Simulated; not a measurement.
Start of a relaxation of cubic HfO2 (0 0 1) on diamond (0 0 1) (film strained to the substrate, started from cuts of the bulks and a machine-learned relaxation), prepared with a machine-learned potential:

```
CELL_PARAMETERS angstrom
      3.57155     0.00000    -0.00744
      0.00000     3.57155    -0.01842
      1.27422    -0.01078    29.63342
ATOMIC_POSITIONS crystal
  C  0.99556 0.96699 0.06102
  C  0.49669 0.46776 0.06102
  C  0.15996 0.30927 0.03543
  C  0.85057 0.61928 0.03461
  C  0.47420 0.97153 0.12286
  C  0.97506 0.47124 0.12106
  C  0.72326 0.20716 0.09188
  C  0.24723 0.73121 0.09190
  C  0.95354 0.97511 0.18253
  C  0.45364 0.47515 0.18253
  C  0.21256 0.22485 0.15233
  C  0.71580 0.72163 0.15230
  C  0.43336 0.97843 0.24282
  C  0.93356 0.47824 0.24274
  C  0.69317 0.22655 0.21269
  C  0.19381 0.72723 0.21268
  C  0.91363 0.98100 0.30301
  C  0.41440 0.48180 0.30300
  C  0.17367 0.23019 0.27295
  C  0.67379 0.73007 0.27286
  C  0.39328 0.98585 0.36332
  C  0.89671 0.48250 0.36334
  C  0.65441 0.23315 0.33314
  C  0.15449 0.73310 0.33314
  C  0.86521 0.97624 0.42381
  C  0.38745 0.49825 0.42374
  C  0.13552 0.23606 0.39457
  C  0.63565 0.73556 0.39285
  C  0.26767 0.08095 0.48280
  C  0.94873 0.40201 0.48147
  C  0.61514 0.23947 0.45494
  C  0.11591 0.73685 0.45487
  Hf 0.25456 0.41638 0.61579
  Hf 0.75326 0.91257 0.53021
  Hf 0.22590 0.44802 0.79138
  Hf 0.72886 0.94287 0.70346
  Hf 0.09587 0.48635 0.96654
  Hf 0.69802 0.98121 0.87947
  O  0.73519 0.41355 0.56783
  O  0.23745 0.91551 0.57970
  O  0.74391 0.44493 0.74021
  O  0.24087 0.94709 0.75785
  O  0.24090 0.93757 0.66901
  O  0.74023 0.43629 0.65296
  O  0.61597 0.48184 0.91660
  O  0.09288 0.98643 0.93497
  O  0.20378 0.96388 0.84592
  O  0.71349 0.46107 0.82827
```

These are PBE (plane waves to 420 eV, PAW) values and carry that method's errors. Scalar-relativistic, without spin–orbit coupling; the runs are not spin-polarised. Its k-point mesh 7×7×1, Fermi–Dirac width 0.05 eV.

Held fixed: cell quantities a, b, gamma; free forces relaxed under 0.04 eV/Å.

What does it relax into, and how much energy is released?

The energy falls by 1.475 eV, and the end has space group P1.

```
CELL_PARAMETERS angstrom
      3.57131    -0.00034    -0.04237
     -0.00023     3.57123    -0.05088
      0.98442    -0.28012    29.64829
ATOMIC_POSITIONS crystal
  C  0.93045 0.88976 0.05823
  C  0.43213 0.38834 0.05854
  C  0.13426 0.18397 0.03025
  C  0.74450 0.57676 0.02916
  C  0.42023 0.90233 0.11992
  C  0.92125 0.40141 0.11878
  C  0.66777 0.13644 0.08933
  C  0.18475 0.65437 0.08929
  C  0.91013 0.91385 0.17960
  C  0.41021 0.41392 0.17961
  C  0.16464 0.15874 0.14953
  C  0.66627 0.65696 0.14948
  C  0.39953 0.92593 0.23986
  C  0.89962 0.42582 0.23981
  C  0.65452 0.16952 0.20972
  C  0.15521 0.67023 0.20972
  C  0.88864 0.93747 0.30006
  C  0.38934 0.43818 0.30006
  C  0.14423 0.18191 0.26997
  C  0.64432 0.68179 0.26993
  C  0.37765 0.95063 0.36030
  C  0.87924 0.44889 0.36025
  C  0.63365 0.19375 0.33018
  C  0.13374 0.69382 0.33018
  C  0.85926 0.95327 0.42050
  C  0.37602 0.47090 0.42045
  C  0.12265 0.20618 0.39099
  C  0.62367 0.70525 0.38987
  C  0.30022 0.02978 0.48062
  C  0.90847 0.42420 0.47962
  C  0.61167 0.21910 0.45128
  C  0.11340 0.71751 0.45154
  Hf 0.29576 0.51761 0.62282
  Hf 0.80491 0.01024 0.53631
  Hf 0.26795 0.55538 0.79892
  Hf 0.77892 0.03755 0.71079
  Hf 0.24155 0.58946 0.97339
  Hf 0.75142 0.08180 0.88689
  O  0.79647 0.50860 0.57389
  O  0.29761 0.01110 0.58501
  O  0.77554 0.54465 0.74690
  O  0.27307 0.04811 0.76283
  O  0.28560 0.02900 0.67434
  O  0.78763 0.52590 0.65960
  O  0.74916 0.58816 0.92466
  O  0.25055 0.09203 0.93590
  O  0.25944 0.06645 0.85017
  O  0.76154 0.56318 0.83535
```
